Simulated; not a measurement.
## Step by step: formation energy of KC2 (I4/mmm) from the elements

Subject: the formation energy of KC2 (I4/mmm) from the elements. Reaction: 2 C (graphite) + K (bcc) → KC2 (I4/mmm). A negative value means that the right-hand side lies lower. The value is per atom of the solid.

KC2 (I4/mmm), 6 atoms in the primitive cell, which is the one computed; this is a structure built by hand that this text hasn't matched to a measured one. Conventional cell (body-centred, twice the primitive one): a = b = 5.5850 Å, c = 11.2784 Å, α = β = γ = 90.00°.

The program with PAW potentials; structures come from PBE+D3(BJ) relaxations, nuclei static, no net charge. The program runs with its default PAW set. Other levels take these structures. The lattices are those relaxed with PBE+D3(BJ), so at other levels the solids can be strained, which adds to the spread.

Total energies of the cells in eV, at zero smearing width. They compare only within one column; the weights balance every element.

```
cell          atoms  weight    r2SCAN+D4          LDA
------------  -----  ------  -----------  -----------
KC2 (I4/mmm)      6      +1  -4089.50790  -3960.98818
C (graphite)      4      −1  -1006.96431   -971.91362
K (bcc)           1      −2  -1542.47907  -1496.24584
```

r2SCAN+D4: (-4089.50790) − (-1006.96431) − 2 × (-1542.47907) = 2.415 eV; dividing by 6 atoms gives 0.40 eV/atom.

LDA: (-3960.98818) − (-971.91362) − 2 × (-1496.24584) = 3.417 eV; dividing by 6 atoms gives 0.57 eV/atom.

What follows from the r2SCAN+D4 value: A formula unit of KC2 has 3 atoms, so it forms with 0.4024 × 3 = 1.207 eV, or 116.5 kJ/mol at 96.485 kJ/mol per eV.
